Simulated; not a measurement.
Step 3 of the relaxation of P on the Si site (broken-bond start) in alpha cristobalite, charge +1: positions (Å) and forces (eV/Å). These are PBE, PAW (plane waves to 420 eV) values and carry that method's errors. 2×2×2 shifted k-points, no spin polarisation. The relaxation began from the geometry relaxed at the charge before, with small random moves. Other starts of this defect can end lower.

```
96
Lattice="10.1661 0.0000 0.0000 0.0000 10.1661 0.0000 0.0000 0.0000 14.1976" Properties=species:S:1:pos:R:3:forces:R:3 pbc="T T T"
P      1.1796     3.8932     1.7870    0.3263   -0.5442   -0.0487
Si     1.4001     1.4408    -0.2326   -0.2439   -0.9181   -0.8059
Si     3.6562     3.6621     3.7988    0.5754    0.1939    0.6432
Si     3.9866     1.0029     5.4537    0.1455   -0.1724    0.2521
O      0.4812     1.1009     5.9502    0.0338    0.1110   -0.2294
O      1.2971     0.3465     0.9456   -0.1865    0.1886    0.3150
O      0.9585     2.9753     0.3348    1.7452    0.7961    3.0022
O      2.1006     4.0768     3.2202   -0.7233   -1.5825   -2.9347
O      3.0031     1.1207     6.7389   -0.0574    0.1273   -0.1622
O      3.6402     2.1481     4.3357   -0.2994   -0.0787   -0.0861
O      4.0112     4.6738     5.0313   -0.7453   -0.1599   -0.7363
O      4.7317     3.7890     2.6127   -0.0898    0.1359   -0.3404
Si     1.0611     4.0057     8.8767   -0.0040    0.0318   -0.0200
Si     1.4693     1.4031     7.2059   -0.0647   -0.0924    0.2806
Si     3.6669     3.6024    10.5445    0.0099    0.0282   -0.2611
Si     4.0563     1.0862    12.3024    0.1261   -0.1415   -0.2137
O      0.3896     1.0733    12.7293    0.1349    0.7220    0.7654
O      1.1304     0.4544     8.4815    0.0124    0.0668   -0.0683
O      1.3041     2.9541     7.6589    0.0195    0.0122   -0.0751
O      2.1153     3.7617    10.0891   -0.0060   -0.0303    0.0969
O      2.9110     1.4369    13.4187    0.1354    0.3687    0.0765
O      3.9409     2.0684    11.0166   -0.0848    0.0875    0.1275
O      3.9589     4.5919    11.8009   -0.0860   -0.0461    0.2274
O      4.6111     3.9419     9.2665   -0.0044   -0.0219    0.0822
Si     1.0493     9.0939     1.7032    0.1367   -0.1039   -0.0318
Si     1.5355     6.4168    -0.0026   -0.1117    1.0686   -0.9121
Si     3.5555     8.7023     3.5316    0.1311    0.0026    0.1151
Si     4.0142     6.2810     5.3814    0.4149    0.1677    0.3314
O      0.5225     6.3600     5.8366    0.0774   -0.1422   -0.1619
O      1.3334     5.2729     1.2045    0.5419    1.2812   -0.5458
O      1.3087     7.8678     0.6624   -0.0098   -0.2254    0.1463
O      2.0674     8.9933     2.9514   -0.0175   -0.0303    0.0610
O      3.0310     6.5677     6.6378   -0.1252   -0.0814   -0.0398
O      3.6066     7.1680     4.0837   -0.1517   -0.0916   -0.2586
O      3.8364     9.7105     4.7660   -0.0406    0.0372   -0.0343
O      4.6289     8.9031     2.3316   -0.0302    0.0038   -0.0637
Si     0.9726     9.0869     8.9942   -0.0776   -0.0891    0.0096
Si     1.4763     6.6150     7.1310    0.0035    0.0199    0.1520
Si     3.6183     8.6459    10.6091    0.0640    0.0983   -0.2172
Si     4.1038     6.0947    12.3885    0.2171    0.1019   -0.5931
O      0.4643     6.1815    13.0159    0.0361   -0.2908    0.2857
O      1.2283     5.5120     8.2934   -0.0007   -0.0273   -0.0256
O      1.1533     8.0853     7.7275    0.0182    0.0595   -0.0440
O      2.0652     8.7610    10.1489    0.0019   -0.0045    0.1042
O      3.0138     6.3580    13.5711   -0.0280   -0.3740    0.5561
O      3.8792     7.1463    11.1750   -0.0310   -0.0394    0.1689
O      3.9103     9.7206    11.7970   -0.1195   -0.0773    0.1067
O      4.5706     8.9071     9.3118   -0.0364   -0.0255    0.0575
Si     6.1599     4.0206     1.8585   -0.0580   -0.1354   -0.0349
Si     6.5248     1.5147     0.0264    0.0403   -0.1179   -0.1685
Si     8.8257     3.5317     3.5736   -1.0346    0.0340    0.6605
Si     9.1433     0.9650     5.3618   -0.0594   -0.2875    0.4960
O      5.5188     1.1471     5.9596    0.0522    0.1343   -0.1253
O      6.3301     0.4411     1.2268   -0.0178    0.0388    0.0773
O      6.2423     3.0067     0.6042    0.0341    0.0018    0.0018
O      7.3706     3.7440     2.9093    0.1999    0.0806   -0.1683
O      8.0929     1.2021     6.5731    0.0409    0.0747   -0.1960
O      8.9033     2.0390     4.1556    0.3542   -0.0103   -0.3279
O      9.0461     4.5972     4.7576    0.3256    0.0010   -0.2923
O      9.9558     3.7308     2.3487   -1.1799   -0.3919    0.7009
Si     6.1481     4.1017     8.7580    0.0011    0.0388   -0.0282
Si     6.5932     1.4564     7.1434   -0.0900   -0.1255    0.2336
Si     8.6179     3.5925    10.6226   -0.0741    0.0158   -0.1441
Si     8.9499     1.0566    12.3726   -0.1201   -0.3597   -0.3504
O      5.5138     1.2297    12.9923   -0.0116    0.0701    0.0705
O      6.3432     0.5013     8.4410    0.0303    0.0662   -0.0551
O      6.4700     3.0087     7.5997    0.0083    0.0265   -0.0861
O      7.1461     3.9178    10.0250   -0.0264   -0.0106    0.0230
O      8.0562     1.4682    13.6637    0.0797    0.1078    0.2763
O      8.6572     2.0381    11.1131    0.1132    0.0809    0.0512
O      8.8683     4.5458    11.9161    0.1758   -0.0117    0.2230
O      9.7213     3.8447     9.4612    0.0279   -0.0243    0.0050
Si     6.1455     9.0893     1.7785   -0.0070    0.0280   -0.0263
Si     6.5675     6.5242     0.0646    0.0616    0.1165   -0.1340
Si     8.7135     8.6639     3.4919   -0.1285    0.0200    0.0808
Si     9.1984     6.1504     5.2400   -0.1419    0.3290    0.3826
O      5.5450     6.6521     5.7723   -0.0260   -0.2515   -0.0770
O      6.2078     5.5427     1.3155    0.0130    0.0886    0.0737
O      6.4122     8.0651     0.5468   -0.0316   -0.0587    0.0304
O      7.1744     8.8239     3.0050    0.0470   -0.0225   -0.0052
O      8.1202     6.4494     6.4111    0.0656   -0.0961   -0.1340
O      8.9684     7.1229     3.9560    0.0885   -0.0950   -0.1685
O      8.9704     9.6308     4.7673    0.0569    0.1149   -0.0776
O      9.6923     9.0384     2.2417   -0.1105    0.0015    0.0135
Si     6.1279     9.1123     8.8768    0.1171   -0.1260    0.0302
Si     6.6243     6.6876     6.9892   -0.1671    0.2533    0.1191
Si     8.5526     8.6069    10.7625   -0.2770    0.1654   -0.0937
Si     9.0852     6.0354    12.5182   -0.4040    0.1217   -0.4417
O      5.6014     6.2545    12.9884   -0.0978   -0.0265    0.1431
O      6.3000     5.5941     8.1376    0.0167   -0.1069    0.0086
O      6.5392     8.1828     7.6115   -0.0355    0.0079   -0.0256
O      7.0548     8.6922    10.1420    0.0047    0.0521    0.0017
O      8.1072     6.2716    13.7970    0.1149   -0.0932    0.1353
O      8.7878     7.1088    11.3377    0.1266   -0.0661    0.2061
O      8.5877     9.6906    11.9773    0.2635   -0.0013    0.0636
O      9.6455     8.9235     9.6112    0.1069    0.0285   -0.0024
```

The cell's energy here lies 2.27 eV above the relaxed end, reached after 14 steps.
